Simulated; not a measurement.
A 64-atom cell of Sn on the Ca site in rock-salt CaO, charge +2, off equilibrium (a step of a relaxation). The numbers are results of PBE, PAW (plane waves to 420 eV), not measurements. 2×2×2 shifted k-points, no spin polarisation. The relaxation began from host sites, with small random moves.

```
64
Lattice="9.662 0.000 0.000 0.000 9.662 0.000 0.000 0.000 9.662" Properties=species:S:1:pos:R:3 pbc="T T T"
Sn     0.000     0.007     0.034
Ca    -0.005     2.460     2.438
Ca     2.458     0.006     2.448
Ca     2.453     2.451    -0.001
O     -0.008    -0.009     2.158
O      0.004     2.187    -0.016
O      2.175     0.001    -0.001
O      2.400     2.394     2.408
Ca    -0.008     0.010     4.829
Ca    -0.007     2.449     7.220
Ca     2.456     0.008     7.198
Ca     2.426     2.430     4.835
O     -0.004    -0.002     7.518
O     -0.001     2.387     4.813
O      2.385     0.001     4.837
O      2.403     2.397     7.267
Ca    -0.001     4.830    -0.005
Ca    -0.011     7.218     2.443
Ca     2.428     4.834     2.421
Ca     2.430     7.217     0.003
O      0.001     4.822     2.390
O      0.000     7.497    -0.002
O      2.384     4.827     0.002
O      2.406     7.267     2.405
Ca    -0.003     4.826     4.827
Ca     0.005     7.202     7.191
Ca     2.427     4.830     7.232
Ca     2.431     7.233     4.828
O     -0.004     4.834     7.271
O     -0.004     7.283     4.829
O      2.403     4.830     4.832
O      2.393     7.264     7.266
Ca     4.807    -0.004     0.002
Ca     4.825     2.431     2.429
Ca     7.214    -0.001     2.442
Ca     7.202     2.449     0.004
O      4.832     0.002     2.394
O      4.828     2.396    -0.004
O      7.497     0.008    -0.017
O      7.265     2.397     2.385
Ca     4.838     0.003     4.834
Ca     4.832     2.424     7.223
Ca     7.215     0.007     7.222
Ca     7.237     2.421     4.835
O      4.831     0.001     7.279
O      4.836     2.411     4.827
O      7.276     0.000     4.817
O      7.266     2.401     7.253
Ca     4.821     4.841    -0.001
Ca     4.828     7.230     2.422
Ca     7.232     4.840     2.431
Ca     7.205     7.196    -0.013
O      4.838     4.826     2.404
O      4.832     7.286    -0.004
O      7.266     4.833    -0.004
O      7.265     7.258     2.399
Ca     4.825     4.836     4.826
Ca     4.830     7.229     7.235
Ca     7.230     4.833     7.229
Ca     7.227     7.234     4.838
O      4.827     4.828     7.254
O      4.824     7.260     4.829
O      7.254     4.829     4.829
O      7.258     7.256     7.267
```

### Question
Which atoms (counted from 1) feel the largest forces, and how much energy is released by the end of this relaxation?

### Answer

```tsv
atom	Fx	Fy	Fz	size (eV/Å)
Sn1	-0.03	-0.09	-0.68	0.69
Ca26	-0.04	0.38	0.40	0.56
Ca11	-0.35	-0.07	0.36	0.51
O5	0.05	0.08	0.47	0.48
Ca52	0.31	0.37	0.03	0.48
O13	0.03	0.04	-0.41	0.41
```
Relaxation lowers the energy by 0.12 eV.
